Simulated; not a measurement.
This concerns the strain energy of BaTiO3, cell A over cell B. The value is E(A) − E(B), in meV per atom.

A: BaTiO3 (P4mm), 5 atoms in the cell, strained: lattice held at the given values; spin state with PBE: run without spin, k-point mesh 7×7×7 on the run's own vectors.
```xyz
5
Lattice="4.0702 0.0000 0.0000 0.0000 4.0702 0.0000 0.0000 0.0000 4.0143" Properties=species:S:1:pos:R:3 pbc="T T T"
Ba     2.0351     2.0351     2.3339
Ti     0.0000     0.0000     0.3847
O      0.0000     2.0351     0.2592
O      2.0351     0.0000     0.2592
O      0.0000     0.0000     2.2223
```

B: BaTiO3 (P4mm), 5 atoms in the cell, strained: lattice held at the given values; spin state with PBE: run without spin, k-point mesh 8×8×7 on the run's own vectors.
```xyz
5
Lattice="3.9904 0.0000 0.0000 0.0000 3.9904 0.0000 0.0000 0.0000 4.1027" Properties=species:S:1:pos:R:3 pbc="T T T"
Ba     1.9952     1.9952     2.4010
Ti     0.0000     0.0000     0.4190
O      0.0000     1.9952     0.2560
O      1.9952     0.0000     0.2560
O      0.0000     0.0000     2.2477
```

Plane-wave PAW calculations with the program, its PAW set soft_1, cutoff 420 eV, 500 eV for r2SCAN. The structures are at rest with PBE, within the held lattices; other levels are single points on them. HSE06 runs on coarser k-point meshes, mended by the PBE difference between the two meshes. Neutral cells; Fermi-Dirac smearing of at most 0.05 eV in the solids, energies taken to zero width. The lattices are those relaxed with PBE or held as stated, so at other levels the solids can be strained, which adds to the spread. A dispersion term (D3(BJ), or D4 for r2SCAN) was computed beside these levels and is taken off wherever the name lacks it. Static lattices, no vibrational contributions. Cells are local rest points, mostly with their start's symmetry. The runs are scalar-relativistic, without spin-orbit coupling.

Q: Estimate the value that PBE returns for this input.

A: 8 meV/atom for A less B, so BaTiO3 (P4mm) (B) lies lower.

Q: How does the value move with the functional?

A: 
```
Functional  value (meV/atom)  less PBE
----------  ----------------  --------
r2SCAN                    13         5
HSE06                     18        10
```

The levels span 10 meV/atom, from PBE (8) to HSE06 (18).
